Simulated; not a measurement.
## monoclinic HfO2 (0 0 1) on alpha cristobalite (0 0 1), 1 Ti on Hf sites at each interface (film strained to the substrate, started from cuts of the bulks and a machine-learned relaxation; slabs Si8O16 and Hf10Ti2O24, which can lie off the formulas)

A periodic stack without vacuum, monoclinic HfO2 (0 0 1) on alpha cristobalite (0 0 1), 1 Ti on Hf sites at each interface (film strained to the substrate, started from cuts of the bulks and a machine-learned relaxation; slabs Si8O16 and Hf10Ti2O24, which can lie off the formulas): substrate slab Si8O16, film Hf10Ti2O24, surface cells [[0, 1], [-1, 0]] and [[0, 1], [-1, 0]], film strained by -2.5 and -1.5 %, outermost planes O/O and Hf/Hf as cut, which need not be the usual terminations and can put a slab off its formula.

The start was prepared with a machine-learned potential, and the result is one local minimum, with the in-plane cell held and forces under 0.04 eV/Å; the film can end far from its bulk form.

Calculation: PBE (plane waves to 420 eV, PAW). Spin–orbit coupling is left out; the runs are not spin-polarised; PBE gaps are too small against experiment. Its k-point mesh 5×5×1, Fermi–Dirac width 0.05 eV.

```
Quantity                                                                                   Result
--------------------------------------------------------------------------------  ---------------
interface area                                                                            25.8 Å²
period                                                                                    30.63 Å
heights between the nearest atoms of the two slabs at the two interfaces          1.53 and 1.53 Å
O–Si contacts across the interfaces within 1.22 times the sum of covalent radii    2, mean 1.65 Å
Si–Ti contacts across the interfaces within 1.22 times the sum of covalent radii   2, mean 2.64 Å
O–Ti contacts across the interfaces within 1.22 times the sum of covalent radii    2, mean 1.88 Å
```

```
CELL_PARAMETERS angstrom
      5.08261     0.00057    -0.09851
      0.00359     5.07832     0.21925
      0.60705     1.40512    30.71304
ATOMIC_POSITIONS crystal
  Si 0.15786 0.45891 0.14457
  Si 0.75954 0.04061 0.03209
  Si 0.65154 0.53624 0.08570
  Si 0.18288 0.92246 0.20449
  O  0.25982 0.67958 0.17586
  O  0.38740 0.41074 0.10907
  O  0.57594 0.83083 0.06280
  O  0.88521 0.56084 0.12114
  O  0.03587 0.86955 0.02925
  O  0.09640 0.18079 0.17290
  O  0.43817 0.99608 0.23275
  O  0.75300 0.33576 0.04949
  Si 0.15176 0.29039 0.38335
  Si 0.68299 0.90495 0.26459
  Si 0.65804 0.36843 0.32450
  Si 0.26028 0.78601 0.43694
  O  0.25355 0.49104 0.41949
  O  0.38521 0.26579 0.34783
  O  0.59681 0.64741 0.29641
  O  0.88735 0.41552 0.36006
  O  0.93815 0.83047 0.23634
  O  0.07648 0.99585 0.40631
  O  0.53663 0.95709 0.43972
  O  0.76005 0.14883 0.29300
  Hf 0.35751 0.54943 0.55073
  Ti 0.46546 0.08897 0.49355
  Hf 0.87070 0.11967 0.56635
  Hf 0.94255 0.59878 0.63949
  O  0.09863 0.78322 0.57932
  O  0.70973 0.92532 0.62540
  O  0.61562 0.86598 0.53723
  O  0.19919 0.76232 0.48977
  O  0.64095 0.40705 0.59845
  O  0.15204 0.30402 0.60811
  O  0.17738 0.23925 0.52336
  O  0.66513 0.35180 0.51342
  Hf 0.36137 0.63487 0.72738
  Hf 0.44421 0.15390 0.65382
  Hf 0.86135 0.19138 0.74163
  Hf 0.94373 0.67228 0.81519
  O  0.09569 0.86407 0.75531
  O  0.70960 0.00010 0.80178
  O  0.59582 0.96213 0.71370
  O  0.20996 0.82615 0.66723
  O  0.64775 0.48189 0.77346
  O  0.15754 0.38198 0.78318
  O  0.14796 0.34435 0.69554
  O  0.65781 0.44422 0.68583
  Hf 0.36978 0.70652 0.90266
  Hf 0.44200 0.22740 0.82952
  Hf 0.85650 0.27679 0.91828
  Ti 0.96429 0.73723 0.97547
  O  0.11450 0.96016 0.93176
  O  0.69811 0.06398 0.97927
  O  0.59771 0.04304 0.88970
  O  0.20914 0.90087 0.84361
  O  0.67627 0.58699 0.94565
  O  0.16396 0.47438 0.95559
  O  0.14015 0.41918 0.87056
  O  0.65129 0.52221 0.86090
```
